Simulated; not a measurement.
An input (PBE, spin-orbit coupling left out):

Input:
```yaml
crystal:
  lattice:
    - [3.69795466, 0, 0]
    - [0, 3.69795466, 0]
    - [0, 0, 25.4593952664]
  atoms:
    - { symbol: S, position: [0.25, -0.25, 0.29458673] }
    - { symbol: Mg, position: [0.75, 0.25, 0.29458673] }
    - { symbol: S, position: [0.75, -0.75, 0.397293365] }
    - { symbol: Mg, position: [1.25, -0.25, 0.397293365] }
    - { symbol: S, position: [1.25, -1.25, 0.5] }
    - { symbol: Mg, position: [1.75, -0.75, 0.5] }
    - { symbol: S, position: [1.75, -1.75, 0.602706635] }
    - { symbol: Mg, position: [2.25, -1.25, 0.602706635] }
    - { symbol: S, position: [2.25, -2.25, 0.70541327] }
    - { symbol: Mg, position: [2.75, -1.75, 0.70541327] }
basis: { ecutwfc: 420, ecutrho_ratio: 4, xc_grid: 2, fft_grid_basis: typed }
kpoints: { mp_grid: { grid: [9, 9, 1] } }
hamiltonian:
  xc: pbe
  dispersion: none
  pseudopotentials: { kind: paw }
scf: { occupations: { method: fermi_dirac, width: 0.05 }, convergence: { dr2_threshold: 0.000000001 } }
relax: { f_tol: 0.01, max_steps: 50 }
output: { forces: true, stress: true }
checkpoint: { write: state.ck, write_every: 1000 }
```

### Question
Which symmetry and how many k-points will the program report, and about how many plane waves at Γ?

### Answer
Space group P4/mmm (ITA 123) with 16 operations, k-points 15 of 81, and 6805 plane waves at Γ.

No phonon test of stability was made. The cell was made from MgS in the rock salt structure (space group Fm-3m, No. 225) by this change: a free-standing slab of 5 layers (10 atoms, 2 a layer) is cut normal to the z axis, with 15 Å of vacuum and the in-plane cell held at bulk.
